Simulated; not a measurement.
Consider a periodic stack without vacuum, tetragonal HfO2 (0 0 1) on diamond (0 0 1) (film strained to the substrate, faces as cut): substrate slab C32, film Hf5O12, surface cells [[0, -1], [2, 1]] and [[0, 1], [-1, 0]], film strained by -0.9 and -0.9 %, faces C/C and O/O as cut (like faces can put a slab off its formula). Its start:

```yaml
crystal:
  lattice:
    - [3.57093, -0.00027, 0.07677]
    - [0.00004, 3.57157, 0.02384]
    - [2.15393, 0.20380, 32.65615]
  atoms:
    - { symbol: C, position: [0.03786, 0.02454, 0.06750] }
    - { symbol: C, position: [0.53788, 0.52455, 0.06749] }
    - { symbol: C, position: [0.28618, 0.29887, 0.04263] }
    - { symbol: C, position: [0.82943, 0.75608, 0.04262] }
    - { symbol: C, position: [0.49319, 0.01800, 0.12320] }
    - { symbol: C, position: [0.99356, 0.51804, 0.12276] }
    - { symbol: C, position: [0.76203, 0.26809, 0.09576] }
    - { symbol: C, position: [0.26836, 0.77436, 0.09576] }
    - { symbol: C, position: [0.94941, 0.01155, 0.17777] }
    - { symbol: C, position: [0.44942, 0.51156, 0.17777] }
    - { symbol: C, position: [0.22103, 0.26512, 0.15042] }
    - { symbol: C, position: [0.72169, 0.76447, 0.15042] }
    - { symbol: C, position: [0.40545, 0.00511, 0.23254] }
    - { symbol: C, position: [0.90548, 0.50510, 0.23253] }
    - { symbol: C, position: [0.67733, 0.25824, 0.20517] }
    - { symbol: C, position: [0.17754, 0.75846, 0.20517] }
    - { symbol: C, position: [0.86140, 0.99855, 0.28729] }
    - { symbol: C, position: [0.36161, 0.49876, 0.28729] }
    - { symbol: C, position: [0.13347, 0.25191, 0.25992] }
    - { symbol: C, position: [0.63350, 0.75189, 0.25991] }
    - { symbol: C, position: [0.31723, 0.99253, 0.34203] }
    - { symbol: C, position: [0.81788, 0.49188, 0.34203] }
    - { symbol: C, position: [0.58951, 0.24544, 0.31468] }
    - { symbol: C, position: [0.08953, 0.74545, 0.31468] }
    - { symbol: C, position: [0.77054, 0.98265, 0.39671] }
    - { symbol: C, position: [0.27676, 0.48892, 0.39670] }
    - { symbol: C, position: [0.04533, 0.23898, 0.36970] }
    - { symbol: C, position: [0.54572, 0.73899, 0.36926] }
    - { symbol: C, position: [0.20947, 0.00119, 0.44985] }
    - { symbol: C, position: [0.75224, 0.45809, 0.44982] }
    - { symbol: C, position: [0.50093, 0.23246, 0.42496] }
    - { symbol: C, position: [0.00105, 0.73237, 0.42496] }
    - { symbol: Hf, position: [0.81558, 0.77104, 0.57994] }
    - { symbol: Hf, position: [0.46221, 0.26044, 0.66516] }
    - { symbol: O, position: [0.34962, 0.77251, 0.55155] }
    - { symbol: O, position: [0.40653, 0.76406, 0.63616] }
    - { symbol: O, position: [0.95994, 0.22634, 0.47596] }
    - { symbol: O, position: [0.85917, 0.26778, 0.60768] }
    - { symbol: Hf, position: [0.89634, 0.75720, 0.74675] }
    - { symbol: Hf, position: [0.26650, 0.25079, 0.82872] }
    - { symbol: O, position: [0.41656, 0.75690, 0.71652] }
    - { symbol: O, position: [0.30410, 0.74794, 0.79903] }
    - { symbol: O, position: [0.93153, 0.25763, 0.69499] }
    - { symbol: O, position: [0.83794, 0.25294, 0.77699] }
    - { symbol: Hf, position: [0.70058, 0.52258, 0.91396] }
    - { symbol: O, position: [0.22293, 0.59303, 0.88624] }
    - { symbol: O, position: [0.07880, 0.53063, 0.01647] }
    - { symbol: O, position: [0.74549, 0.16741, 0.85761] }
    - { symbol: O, position: [0.67611, 0.03023, 0.94230] }
```

The start was prepared with a machine-learned potential and 14 earlier steps of this PBE relaxation. The result is one local minimum without spin polarisation, with the in-plane cell held and forces under 0.04 eV/Å; the film can end far from its bulk form.

These are PBE (plane waves to 420 eV, PAW) values and carry that method's errors. Spin–orbit coupling is left out; PBE gaps are too small against experiment. Its k-point mesh 7×7×1, Fermi–Dirac width 0.05 eV.

### Question
Predict the interface as relaxed without spin polarisation.

### Answer
The interface area is 12.8 Å² and the period is 32.93 Å. The gaps between the outermost planes at the two interfaces is 0.85 and 0.85 Å and the C–O contacts across the interfaces within 1.22 times the sum of covalent radii comes out as 4, mean 1.43 Å. A spin-polarised run at this geometry finds local moments that cancel over the cell, 0.14 eV per cell lower in energy. Its forces reach over 0.2 eV/Å, so this geometry is not a minimum of that lower state.
